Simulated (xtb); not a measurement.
xtb 6.7.1, GFN1-xTB: Mo(NtBu)2(F)(NH2) (CC(C)(C)[N]=[Mo]([NH2])([F])=[N]C(C)(C)C), 33 atoms. The geometry is a generated start, not checked to be a minimum at this level.

```
Item                                                                                                           Result
------------------------  -------------------------------------------------------------------------------------------
method                                                                                                       GFN1-xTB
--acc                                                                                                     1 (default)
--etemp (K)                                                                                             300 (default)
detailed input (--input)  none: ANC optimiser, Lindh (1995) Hessian, microcycle=20, maxdispl=1.0, hlow=0.01 (default)
basis functions                                                                                                    98
valence electrons                                                                                                  80
```

Charge 0 and multiplicity 1 are set for this test and not shown to be the ground state.

The structure is relaxed from this start with --opt LEVEL for the levels crude, sloppy, loose, lax, normal, tight, vtight, extreme, once each. Up to the end of the extreme run atoms move by at most 0.30 Å along an axis.

**Question.** Which level is enough to come within 1 meV of the tightest end point?

**Answer.** normal: 21 cycles against 42, ending 0.75 meV above.

```
level    cycles  energy above the extreme run (meV)  gradient norm (eV/Å)
-------  ------  ----------------------------------  --------------------
crude         4                                  11                  0.18
sloppy        5                                 9.1                  0.12
loose         6                                 8.1                  0.14
lax          11                                 2.7                 0.024
normal       21                                0.75                0.0081
tight        38                               0.029                0.0026
vtight       42                          under 0.01                0.0011
extreme      42                                   —                0.0011
```
